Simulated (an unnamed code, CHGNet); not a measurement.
# CaC2 (I4/mmm, No. 139; start mp-2482): properties by level of theory

```tsv
level (code)	equilibrium lattice constant a (Å)	c axis length (Å)
CHGNet 0.3.0 (CHGNet)	3.891	6.390
LDA (unnamed code)	3.758	6.277
PBEsol (unnamed code)	3.820	6.338
PBE-D3(BJ) (unnamed code)	3.838	6.353
PBE-D4 (unnamed code)	3.849	6.362
```

Caveats: the relaxation could not lower the start's symmetry, so the cell can be a saddle point above a distorted one (CHGNet 0.3.0, LDA, PBEsol, PBE-D3(BJ), PBE-D4). The unnamed code's density-functional and Hartree–Fock values are scalar-relativistic unless marked +SOC, with PAW data made under PBE.

Static lattice: no zero-point or thermal effects.

A start named mp-… is a Materials Project structure, which can be a computed phase never made.

The unnamed code is a program for electronic structure.
